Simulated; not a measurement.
Start from ScAl3 in the Cu3Au type structure (space group Pm-3m, No. 221; relaxed with 0.1 eV smearing).

```
ScAl3
1.0
    4.10662     0.00000     0.00000
    0.00000     4.10662     0.00000
    0.00000     0.00000     4.10662
Al Sc
3 1
Direct
  0.00000   0.50000   0.50000
  0.50000   0.50000   0.00000
  0.50000   0.00000   0.50000
  0.00000   0.00000   0.00000
```

Cartesian axes are those of the cell as printed.

The values are results of PBE (PAW; 420 eV plane waves; without spin-orbit coupling), earlier PAW set, not measurements.

Strains are applied to the cell and any free atomic positions relax.

One change was made to it. Results:

The pressure goes from zero to -9.1 GPa; the energy grows by 85 meV/atom.

### Question
Which of these changes matches the shifts?
(A) isotropic strain +4.29 %
(B) uniaxial strain ε_yy = +1.50 %
(C) isotropic strain +4.86 %
(D) isotropic strain +0.62 %
(E) strain tensor (xx, yy, zz, yz, xz, xy) = (−0.58, +0.94, +2.93, +0.63, +0.87, −1.65) %

### Answer
C, isotropic strain +4.86 %. For comparison, the energy relative to the base in the other runs: isotropic strain +0.62 % gives +1.6 meV/atom; uniaxial strain ε_yy = +1.50 % gives +2.1 meV/atom; isotropic strain +4.29 % gives +67 meV/atom; strain tensor (xx, yy, zz, yz, xz, xy) = (−0.58, +0.94, +2.93, +0.63, +0.87, −1.65) % gives +15 meV/atom.

Stability against distortions was not tested. All final runs are without spin polarisation.
